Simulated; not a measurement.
## Os: response to strain

Consider Os in the hcp (Mg type) structure (space group P6_3/mmc, No. 194; a = 2.7543 Å, c = 4.3474 Å; relaxed with 0.1 eV smearing). Axes: x lies along a and z along c of the hexagonal cell.

Strains are applied to the cell and any free atomic positions relax; under biaxial strain the out-of-plane vector relaxes too; under stress the whole cell relaxes.

All numbers come from plane-wave PAW DFT at the PBE level (unnamed code 420 eV), scalar-relativistic without spin-orbit coupling.

Notes on the quantities. pressure: mean of the normal stresses, compression positive.

```csv
variant,space group,pressure,shortest interatomic distance
base,P6_3/mmc (No. 194),0.0 GPa,2.693 Å
"biaxial strain −0.43 %, plane normal [001], relaxed out of plane",P6_3/mmc (No. 194),2.4 GPa,2.693 Å
"biaxial strain +0.43 %, plane normal [001], relaxed out of plane",P6_3/mmc (No. 194),-2.3 GPa,2.693 Å
"biaxial strain +2.97 %, plane normal [001], relaxed out of plane",P6_3/mmc (No. 194),-13.6 GPa,2.694 Å
isotropic strain −1.52 %,P6_3/mmc (No. 194),___,2.652 Å
uniaxial strain ε_yy = +0.66 %,Cmcm (No. 63),___,2.695 Å
tensor shear ε_xy = −3.33 %,P2_1/m (No. 11),1.7 GPa,2.675 Å
"uniaxial stress, 1 GPa compression along x",Cmcm (No. 63),–,2.693 Å
tensor shear ε_xz = −3.95 %,C2/c (No. 15),2.4 GPa,___
"uniaxial stress, 3 GPa compression along x",Cmcm (No. 63),–,2.692 Å
```

Question: Some entries are withheld; estimate them.

Answer: 
- isotropic strain −1.52 %, pressure: 20.4 GPa
- uniaxial strain ε_yy = +0.66 %, pressure: -2.5 GPa
- tensor shear ε_xz = −3.95 %, shortest interatomic distance: 2.613 Å

Stability under load was not tested beyond the relaxation. All final runs are without spin polarisation.
